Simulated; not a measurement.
Response to strain in Ba3PbO

Take Ba3PbO in the anti-perovskite structure (space group Pm-3m, No. 221; a = 5.413 Å) as the base. Axes: x, y, z lie along the cube axes.

Strains are applied to the cell and any free atomic positions relax.

The values are results of PBEsol, no SOC, not measurements.

Notes on the quantities. energy relative to the base: free energy F.

| change | energy relative to the base | pressure | volume per atom | space group |
|---|---|---|---|---|
| base | 0 meV/atom | 0.0 GPa | 31.72 Å³ | Pm-3m (No. 221) |
| isotropic strain +0.99 % | +3.3 meV/atom | -1.1 GPa | 32.67 Å³ | Pm-3m (No. 221) |
| uniaxial strain ε_yy = −3.12 % | +7.8 meV/atom | 1.4 GPa | 30.73 Å³ | P4/mmm (No. 123) |
| uniaxial strain ε_zz = +2.31 % | +3.6 meV/atom | -0.8 GPa | 32.46 Å³ | P4/mmm (No. 123) |

Stability against distortions was not tested. The final runs are not spin-polarised.
